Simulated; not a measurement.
# (ZnSe)11/(CdSe)5 wurtzite (0001) superlattice on ZnSe (ZnSe held in this type, which need not be the stable form)

A (0001) superlattice of 11 layers of ZnSe and 5 of CdSe (both in the wurtzite type), in-plane lattice that of ZnSe; the cell holds Zn11Se16Cd5 (ZnSe held in this type, which need not be the stable form). Offsets are the edge of CdSe less that of ZnSe.

Methods: PBE (plane waves to 420 eV, PAW); HSE06 (plane waves to 420 eV, PAW). Geometries and values that name no level are of the first. No spin–orbit coupling; PBE gaps are too small against experiment. Its k-point mesh 9×9×1, Fermi–Dirac width 0.01 eV. HSE06 ran on meshes of its own (6×6×3); its edges and gaps are taken over the mesh and over extra points off it, mostly where PBE has its edges.

| Quantity | Value |
|---|---|
| period | 55.62 Å |
| in-plane lattice vector | 4.048 Å |
| strain of bulk CdSe held on this lattice, in plane and along the normal | -7.65 %, then +6.50 % |
| PBE gap of the superlattice over the mesh and listed points off it | 0.30 eV |
| slope of the mean potential energy in ZnSe | +1.6 MV/cm × e |
| slope of the mean potential energy in CdSe | -3.1 MV/cm × e |
| valence offset, CdSe less ZnSe (PBE) | +0.43 eV |
| valence offset, CdSe less ZnSe (HSE06 edges on the PBE line-up) | +0.50 eV |

```yaml
crystal:
  lattice:
    - [4.04758, 0.00000, 0.00000]
    - [-2.02379, 3.50530, 0.00000]
    - [0.00000, 0.00000, 55.61956]
  atoms:
    - { symbol: Zn, position: [0.33333, 0.66667, 0.00050] }
    - { symbol: Se, position: [0.33333, 0.66667, 0.04511] }
    - { symbol: Zn, position: [0.66667, 0.33333, 0.06027] }
    - { symbol: Se, position: [0.66667, 0.33333, 0.10489] }
    - { symbol: Zn, position: [0.33333, 0.66667, 0.12004] }
    - { symbol: Se, position: [0.33333, 0.66667, 0.16465] }
    - { symbol: Zn, position: [0.66667, 0.33333, 0.17980] }
    - { symbol: Se, position: [0.66667, 0.33333, 0.22440] }
    - { symbol: Zn, position: [0.33333, 0.66667, 0.23955] }
    - { symbol: Se, position: [0.33333, 0.66667, 0.28415] }
    - { symbol: Zn, position: [0.66667, 0.33333, 0.29930] }
    - { symbol: Se, position: [0.66667, 0.33333, 0.34390] }
    - { symbol: Zn, position: [0.33333, 0.66667, 0.35905] }
    - { symbol: Se, position: [0.33333, 0.66667, 0.40365] }
    - { symbol: Zn, position: [0.66667, 0.33333, 0.41880] }
    - { symbol: Se, position: [0.66667, 0.33333, 0.46340] }
    - { symbol: Zn, position: [0.33333, 0.66667, 0.47856] }
    - { symbol: Se, position: [0.33333, 0.66667, 0.52316] }
    - { symbol: Zn, position: [0.66667, 0.33333, 0.53834] }
    - { symbol: Se, position: [0.66667, 0.33333, 0.58295] }
    - { symbol: Zn, position: [0.33333, 0.66667, 0.59798] }
    - { symbol: Se, position: [0.33333, 0.66667, 0.64243] }
    - { symbol: Cd, position: [0.66667, 0.33333, 0.66325] }
    - { symbol: Se, position: [0.66667, 0.33333, 0.71085] }
    - { symbol: Cd, position: [0.33333, 0.66667, 0.73178] }
    - { symbol: Se, position: [0.33333, 0.66667, 0.77940] }
    - { symbol: Cd, position: [0.66667, 0.33333, 0.80034] }
    - { symbol: Se, position: [0.66667, 0.33333, 0.84796] }
    - { symbol: Cd, position: [0.33333, 0.66667, 0.86889] }
    - { symbol: Se, position: [0.33333, 0.66667, 0.91651] }
    - { symbol: Cd, position: [0.66667, 0.33333, 0.93749] }
    - { symbol: Se, position: [0.66667, 0.33333, 0.98531] }
```
